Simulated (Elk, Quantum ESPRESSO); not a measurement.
# Equation of state of rock-salt MgS (space group 225): energy against volume (Elk, PBE)

```yaml
crystal:
  lattice:
    - [0.00000, 2.55377, 2.55377]
    - [2.55377, 0.00000, 2.55377]
    - [2.55377, 2.55377, 0.00000]
  atoms:
    - { symbol: Mg, position: [0.00000, 0.00000, 0.00000] }
    - { symbol: S, position: [0.50000, 0.50000, 0.50000] }
```

Method of the run: PBE, all-electron FP-LAPW, Elk's shipped species files, APW+lo basis with extra local orbitals (Elk). Settings: xctype = 20; rgkmax = 9.12; swidth = 0.000367493 Ha; ngridk = 11 11 11; gmaxvr = 16 1/bohr; nxlo = 2; lorbcnd = true; lmaxi = 2; maxscl = 100; sphere radii = {Mg: 2.2, S: 2.2} bohr. The cell above is the first row's. The rows scale it uniformly. In all rows fractional positions and the k mesh are held. E is the free energy at the stated smearing, counted from the lowest row.

| V (Å^3/atom) | E (meV/atom) |
|---|---|
| 16.655 | 21.28 |
| 17.017 | 9.98 |
| 17.379 | 3.04 |
| 17.741 | 0.00 |
| 18.103 | 0.50 |
| 18.465 | 4.16 |
| 18.827 | 10.68 |
| 19.189 | 19.77 |
| 19.552 | ? |

The 8 complete rows are fitted with the third-order Birch-Murnaghan form, a cubic in V^(-2/3), E against V. With u = V^(-2/3) - 0.146, the rows have u = 0.007333, 0.005151, 0.003045, 0.001010, -0.000956, -0.002858, -0.004699, -0.006482. Least squares gives E = -0.161 - 274.23·u + 433972·u² + 294140·u³. Residuals (row less fit): 0.000, -0.001, 0.004, -0.005, 0.002, -0.001, 0.001, 0.000; standard error 0.003 (degrees of freedom: 4). Its minimum lies at u = 0.000316, so V0 = (0.146316)^(-3/2) = 17.87. There d²E/du² = 868500 and d³E/du³ = 1765000, so B0 = (4/9) × 17.87^(-7/3) × 868500 × 0.160218 = 74.1 GPa (the last factor turns the table's units into GPa), and B0' = 4 + (2/3) × 0.146316 × (1765000)/868500 = 4.2.

Q: Estimate the missing E (V = 19.552); what did the run itself give?

A: u = -0.008214, so E = -0.161 - 274.23 × (-0.008214) + 433972 × (-0.008214)² + 294140 × (-0.008214)³ = 31.209 meV/atom. The calculation gives 31.14 meV/atom, 0.069 meV/atom below the prediction (0.2 % of the range of E in the table). The row lies outside the fitted rows, so this is an extrapolation. From the scatter of the fitted rows alone, a prediction at this place has a standard error of 0.008 meV/atom, so the miss is 8.1 times that.

Carrying the step between the two nearest rows on in a straight line would have given 28.89, off by 2.25; series whose last step already gives the withheld value aren't shown. The scan was laid around a cell of about the measured size, scaled by a guess for this functional. The runs keep the symmetry of the cell, so they don't test it for distortions. A plane-wave scan with the same functional (Quantum ESPRESSO, GBRV) gives V0 = 17.87 Å^3/atom and B0 = 74.0 GPa; a Birch-Murnaghan fit to all rows here lies 0.0 % from it in V0 and 0 % in B0; the two differ in basis, and may differ in potentials and mesh. Values depend on the basis (sphere radii, cutoffs, local orbitals), which need not be converged. Sphere radii are the same in all rows. Cutoffs and mesh are single choices, not tested for convergence of this quantity. Series with a scatter that would blur these digits, or in which a gap closes, are not shown. Nor are scans whose minimum lies at an end fitted in this form.

Terms beyond the fitted order, or numerical noise in single rows, can give a miss of this size; the table doesn't tell which.
